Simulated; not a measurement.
Response to strain in PtSe2

Start from PtSe2 in the CdI2 type structure (space group P-3m1, No. 164; a = 3.772 Å, c = 4.821 Å; layered; relaxed with 0.1 eV smearing).

Strains are applied to the cell and any free atomic positions relax.

All numbers come from PBE-D3(BJ), PAW, 420 eV (spin-orbit coupling left out).

Candidates:
(a) isotropic strain −2.50 %
(b) isotropic strain +1.00 %
(c) isotropic strain +1.50 %

Notes on the quantities. energy relative to the base: free energy F.

### Question
Order them by energy relative to the base, lowest first.

### Answer
(b) isotropic strain +1.00 % (+4.4 meV/atom), (c) isotropic strain +1.50 % (+9.6 meV/atom), (a) isotropic strain −2.50 % (+32 meV/atom)

No phonon test of stability was made. All final runs are without spin polarisation.
